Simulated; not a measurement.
Ga vacancy + Ga vacancy + Sn on the Ga site + Ga interstitial (beta Ga2O3 host)

All values below come from PBE, PAW (plane waves to 420 eV). The supercell holds 160 host sites (1×4×2 repeats of a cell of 20 atoms), with a 2×2×2 shifted k-point sampling for the final energies. Site at the start: a built cluster, 5.4 Å across. A cell of this size leaves errors of a few tenths of an eV. Spin–orbit coupling is left out. Each state is the lowest found from its start.

Formation energies E_f are those of the neutral cell. It holds two holes but was run only without spin polarisation, so a magnetic state may lie lower, and E_f with it. Chemical conditions: O-rich (Δμ(Ga) = -4.56 eV, Δμ(Sn) = -4.88 eV, bounded by SnO2 (Pnnm); only phases computed here count, gases as isolated molecules at 0 K). Reference phases: Ga: alpha gallium, Sn: beta tin.

The name describes the start; the neighbours show where the atoms ended.

```json
[
 {"charge": "+1", "moment (μB)": "3.0", "point group": "Cs", "largest move off a lattice site (Å)": "0.20", "neighbours of the last Ga atom of the defect at the end (Å)": "O 1.98, O 1.98, O 1.99, O 2.00, O 2.00, O 2.07", "E_f, O-rich (eV)": "–"},
 {"charge": "0", "moment (μB)": "not spin-polarised", "point group": "Cs", "largest move off a lattice site (Å)": "0.20", "neighbours of the last Ga atom of the defect at the end (Å)": "O 1.99, O 1.99, O 2.00, O 2.00, O 2.01, O 2.07", "E_f, O-rich (eV)": "4.07"},
 {"charge": "−1", "moment (μB)": "1.0", "point group": "Cs", "largest move off a lattice site (Å)": "0.20", "neighbours of the last Ga atom of the defect at the end (Å)": "O 1.99, O 1.99, O 2.00, O 2.00, O 2.02, O 2.08", "E_f, O-rich (eV)": "–"}
]
```

Point groups are those of the whole cell at tolerances of 0.03 and 0.1 Å ("near" where only the looser one holds); none is given for unsettled states.

Starting moments that weren't kept: charge +1 began with 1 μB and ended with 3.0.
